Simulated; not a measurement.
**MoS2: band gap against strain**

MoS2 (2H layered, P6_3/mmc, 17.307 Å³/atom at rest, c along z) under a strain ε along c (axis z), the other axes held. PBE-D3(BJ) in a plane-wave DFT program (PAW, default set), 420 eV, 12×12×3 Γ-centred mesh, Fermi-Dirac smearing 0.05 eV; ions are relaxed within the symmetry of each cell. Gaps are the smallest over the k-mesh and a band path, without spin-orbit coupling; in all rows the valence edge lies at Γ and the conduction edge at about 0.7 Å⁻¹ from Γ.

Here s stands for strain and Eg for gap.

```csv
strain (%),gap (eV)
0.00,0.77
0.60,0.81
1.20,0.85
1.80,0.88
3.00,?
```

Taking a straight line for Eg over the 4 complete rows: Means: s 0.90000, Eg 0.828. About the means, the sum of products is 0.11100 and the sum of squares of s is 1.8000; the slope is their ratio. Least squares gives Eg = 0.772 + 0.0617·s. Residuals (row less fit): -0.002, 0.001, 0.004, -0.003; standard error 0.004 (degrees of freedom: 2). Over these rows the gap moves by 6.2 ± 0.3 eV per unit strain.

Q: What does the fit predict for Eg at s = 3.00, and how far is the calculated value from it?

A: Eg = 0.772 + 0.0617 × 3.0 = 0.957 eV. The calculation gives 0.95 eV, 0.007 eV below the prediction (3.9 % of the range of Eg in the table). The row lies outside the fitted rows, so this is an extrapolation. The fitted rows scatter only by rounding, and with gaps given to 0.01 eV, rounding carried out to the far end can account for a miss of this size too: it doesn't show that the gap leaves the straight line.

Rows are the converged runs of the series near zero and its far end; series whose fitted rows scatter by over a few per cent of the range, as at a crossing or softening among them, aren't shown in this form. Most that stay on the fit to the last digits aren't either.
